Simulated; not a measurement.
Consider a 64-atom cell of (Ga,In)P started in the zinc blende structure, site fractions Ga 0.875, In 0.125, short-range order 0.00 among the nearest mixed sites of the first mixed sublattice (0 is random, a negative value favours unlike neighbours), space group P1 at the end. Its start:

```xyz
64
Lattice="11.1119 0.0002 -0.0007 0.0002 11.1108 0.0002 -0.0007 0.0002 11.1114" Properties=species:S:1:pos:R:3 pbc="T T T"
Ga     5.5117     0.0070     0.0346
Ga     8.2996     2.8007     0.0977
Ga     8.2801    -0.0178     2.7774
In     0.0329    -0.0170     0.0293
Ga     2.8067     2.8090    -0.0030
Ga     5.5179     5.5713     0.0359
Ga     8.2979     8.2961     0.0494
Ga     2.8042    -0.0188     2.7995
Ga     5.5122     2.7713     2.7578
Ga     8.3453     5.5852     2.7515
Ga     5.4950    -0.0466     5.5046
In     8.3304     2.7780     5.5006
In     8.3229    -0.0304     8.3373
Ga     0.0394     5.5495     0.0347
Ga     2.8038     8.3041     0.0201
Ga     0.0262     2.8256     2.7801
Ga     2.7841     5.5592     2.7779
Ga     5.5408     8.3253     2.7761
Ga     0.0675    -0.0191     5.5300
Ga     2.7846     2.7823     5.5412
Ga     5.4893     5.5745     5.5347
Ga     8.3313     8.3297     5.4861
Ga     2.8137     0.0062     8.3047
Ga     5.4585     2.8016     8.3633
In     8.3169     5.5830     8.3597
Ga     0.0268     8.3030     2.8005
Ga     0.0649     5.5993     5.5106
Ga     2.7840     8.3292     5.5436
Ga     0.1263     2.7864     8.3273
Ga     2.7816     5.5618     8.3356
Ga     5.4855     8.3305     8.3334
Ga     0.0572     8.2970     8.2992
P      6.9103     1.3798     1.4090
P      9.7363     4.1879     1.4058
P      9.8182     1.2960     4.0608
P      1.4944     1.4760     1.4762
P      4.1541     4.1768     1.3975
P      6.9139     6.9339     1.4071
P      9.6508     9.6340     1.4836
P      4.1577     1.3950     4.1607
P      6.8450     4.2619     4.0657
P      9.7293     6.9338     4.1544
P      6.7472     1.3892     6.9304
P      9.8955     4.1823     6.9311
P      9.7306     1.5730     9.7353
P      1.4085     6.9438     1.4038
P      4.1574     9.7090     1.4028
P      1.4166     4.1763     4.1615
P      4.1437     6.9586     4.1490
P      6.9174     9.7088     4.1538
P      1.4269     1.3752     6.9201
P      4.1421     4.1803     6.9326
P      6.8519     7.0321     6.8574
P      9.8104     9.6352     6.8496
P      4.1417     1.3756     9.7431
P      6.8431     4.0996     9.8180
P      9.8205     7.0354     9.8190
P      1.4172     9.7004     4.1523
P      1.4325     6.9363     6.9278
P      4.1499     9.7111     6.9293
P      1.4236     4.1916     9.7428
P      4.1591     6.9317     9.7282
P      6.8389     9.6332     9.8177
P      1.4938     9.6429     9.6452
```

The mixing enthalpy is taken against the end members in the zinc blende type, relaxed in the same cell and mesh.

Method: PBE (plane waves to 420 eV, PAW). No spin–orbit coupling; PBE gaps are too small against experiment. Its k-point mesh 2×2×2 shifted by 0.5, 0.5, 0.5, Fermi–Dirac width 0.01 eV.

```json
[
 {"end member": "GaP", "weight": "0.875", "volume per atom (Å³)": "20.88", "PBE gap (eV)": "1.57"},
 {"end member": "InP", "weight": "0.125", "volume per atom (Å³)": "26.46", "PBE gap (eV)": "0.44"}
]
```

Question: Predict the alloy's volume, bond lengths, mixing enthalpy and gap.

Answer: 
| Quantity | Result |
|---|---|
| volume per atom | 21.51 Å³ |
| Ga–P bonds (within 1.22 times the sum of covalent radii) | 2.392 Å on average, from 2.358 to 2.412 (112) |
| In–P bonds (within 1.22 times the sum of covalent radii) | 2.535 Å on average, from 2.522 to 2.544 (16) |
| mixing enthalpy per site of the mixed sublattice | 20 meV |
| departure of the mean lattice parameter from Vegard's line | under 0.15 %, inside the noise of the relaxations |
| PBE gap over the mesh and listed points off it | 1.32 eV |
